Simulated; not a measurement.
Defect calculation: Ca on the Mg site in spinel MgAl2O4

All values below come from PBE, PAW (plane waves to 420 eV). Cell: 56 sites, 1×1×1; final energies on a 2×2×2 Γ-centred mesh. Site at the start: the Mg site. Finite-size correction: monopole term and site-potential alignment. Dielectric constants: PBE linear response of the host. Finite-size and sampling errors can reach tenths of an eV here.  Spin–orbit coupling is left out. Each state is the lowest found from its start.

```tsv
charge	moment (μB)	point group	largest move off a lattice site (Å)	image correction with alignment (eV)
+1*	1.0	–	0.15	–
0	not spin-polarised	Td	0.14	0.00
−1*	fractional	–	0.14	–
```

* At this level the carrier isn't localised at the defect: at charge +1 holes occupy the valence band; at charge −1 electrons occupy the conduction band. Such a state is shallow or no state of the defect, and this cell gives it no level.

Point groups are those of the whole cell at tolerances of 0.03 and 0.1 Å ("near" where only the looser one holds); none is given for unsettled states.

Flagged in the runs: a doubtful potential alignment, a host whose relaxation on this sampling wasn't shown to rest.

All states together cost very roughly 27 core-minutes.
